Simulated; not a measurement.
We look at the energy of the reaction as written. Reaction: 2/3 cell B → cell A. Negative: the products are lower in energy.

Cell A: a slab of HfO2 (P4₂/nmc) cut along (101), 24 atoms, rectangular cell of 3.60 × 6.38 Å (23.0 Å²), symmetry P2₁/m within 0.02 Å, 10.5 Å thick under 16 Å of vacuum, in-plane vectors held at the crystal's; planes from bottom to top: (O2 | Hf2 | O2) × 4; all atoms within 0.5 Å of the crystal's sites, in a cell too small to show a reconstruction; spin state with PBE: run without spin, k-point mesh 6×4×1.
```yaml
crystal:
  lattice:
    - [3.60443, 0.00000, 0.00000]
    - [0.00000, 6.38001, 0.00000]
    - [0.00000, 0.00000, 26.72331]
  atoms:
    - { symbol: Hf, position: [0.50000, 0.56525, 0.33322] }
    - { symbol: Hf, position: [0.00000, 0.04406, 0.33878] }
    - { symbol: O, position: [0.50000, 0.86142, 0.30304] }
    - { symbol: O, position: [0.50000, 0.18849, 0.35848] }
    - { symbol: O, position: [0.00000, 0.75524, 0.36995] }
    - { symbol: O, position: [0.00000, 0.42392, 0.31011] }
    - { symbol: Hf, position: [0.50000, 0.23410, 0.44271] }
    - { symbol: Hf, position: [0.00000, 0.72094, 0.44692] }
    - { symbol: O, position: [0.50000, 0.52813, 0.41143] }
    - { symbol: O, position: [0.50000, 0.86180, 0.46705] }
    - { symbol: O, position: [0.00000, 0.42702, 0.47826] }
    - { symbol: O, position: [0.00000, 0.09525, 0.42125] }
    - { symbol: Hf, position: [0.50000, 0.90661, 0.55308] }
    - { symbol: Hf, position: [0.00000, 0.39345, 0.55729] }
    - { symbol: O, position: [0.50000, 0.20053, 0.52174] }
    - { symbol: O, position: [0.50000, 0.53230, 0.57875] }
    - { symbol: O, position: [0.00000, 0.09943, 0.58857] }
    - { symbol: O, position: [0.00000, 0.76575, 0.53295] }
    - { symbol: Hf, position: [0.50000, 0.58349, 0.66122] }
    - { symbol: Hf, position: [0.00000, 0.06230, 0.66678] }
    - { symbol: O, position: [0.50000, 0.87231, 0.63005] }
    - { symbol: O, position: [0.50000, 0.20363, 0.68989] }
    - { symbol: O, position: [0.00000, 0.76613, 0.69696] }
    - { symbol: O, position: [0.00000, 0.43906, 0.64152] }
```

Cell B: a slab of HfO2 (P2₁/c) cut along (1 1 -1), 36 atoms, oblique cell of 7.33 × 6.78 Å (44.6 Å²), symmetry P-1 within 0.02 Å, 8.9 Å thick under 16 Å of vacuum, in-plane vectors held at the crystal's; planes from bottom to top: O | Hf4O4 | O3 | Hf4O8 | O3 | Hf4O4 | O; all atoms within 0.5 Å of the crystal's sites, in a cell too small to show a reconstruction; spin state with PBE: run without spin, k-point mesh 4×4×1.
```
CELL_PARAMETERS angstrom
      7.33489     0.00000     0.00000
      2.99960     6.08400     0.00000
      0.00000     0.00000    24.85017
ATOMIC_POSITIONS crystal
  Hf 0.61451 0.17131 0.35871
  Hf 0.61582 0.63076 0.37912
  Hf 0.16793 0.12134 0.38060
  Hf 0.05843 0.68274 0.36910
  O  0.47007 0.99918 0.40919
  O  0.76190 0.80055 0.34041
  O  0.94657 0.44401 0.40091
  O  0.27217 0.33576 0.34424
  O  0.63130 0.42113 0.32168
  O  0.59222 0.35964 0.42266
  O  0.30148 0.77216 0.36660
  O  0.93734 0.03662 0.36070
  Hf 0.98612 0.46201 0.48547
  Hf 0.99275 0.93899 0.51453
  Hf 0.53355 0.42231 0.50469
  Hf 0.44532 0.97869 0.49531
  O  0.85317 0.30047 0.53601
  O  0.12570 0.10052 0.46399
  O  0.32418 0.74876 0.52663
  O  0.65470 0.65224 0.47337
  O  0.02400 0.73193 0.44910
  O  0.95487 0.66907 0.55090
  O  0.68168 0.06164 0.50661
  O  0.29719 0.33936 0.49339
  Hf 0.36305 0.77023 0.62088
  Hf 0.36437 0.22968 0.64129
  Hf 0.92044 0.71826 0.63090
  Hf 0.81094 0.27966 0.61940
  O  0.21698 0.60045 0.65959
  O  0.50880 0.40182 0.59081
  O  0.70671 0.06524 0.65576
  O  0.03230 0.95699 0.59909
  O  0.38665 0.04135 0.57734
  O  0.34757 0.97987 0.67832
  O  0.04154 0.36438 0.63930
  O  0.67739 0.62884 0.63340
```

Plane-wave PAW calculations with the program, its default PAW set, cutoff 420 eV, 500 eV for r2SCAN. The structures are at rest with PBE, within the held lattices; other levels are single points on them. HSE06 runs on coarser k-point meshes, mended by the PBE difference between the two meshes. Neutral cells; Fermi-Dirac smearing of at most 0.05 eV in the solids, energies taken to zero width. The lattices are those relaxed with PBE, so at other levels the solids can be strained, which adds to the spread. Larger cells are relaxed from a start prepared with the learned potential CHGNet, on a coarser mesh till forces fall under 0.03 eV/Å, which some starts already meet. A dispersion term (D3(BJ), or D4 for r2SCAN) was computed beside these levels and is taken off wherever the name lacks it. Nuclei at rest; no vibrational terms. The structures are the rest points that the relaxations reached, not proven lowest. Spin-orbit coupling is left out. Values are for these cell sizes. The cells' k-point meshes differ in density, so the last digit is unsettled.

Levels: PBE, PBEsol, r2SCAN, r2SCAN+D4, HSE06, HSE06+D3(BJ).

Problem. At which levels does the right-hand side lie lower?

Solution. uphill: PBE (0.72), PBEsol (0.40), r2SCAN (0.38), r2SCAN+D4 (0.24), HSE06 (0.53); too close to call: HSE06+D3(BJ) (-0.09) (values in eV; within 0.10 eV of zero counts as too close to call). The levels shown span 0.81 eV, from HSE06+D3(BJ) (-0.09) to PBE (0.72).
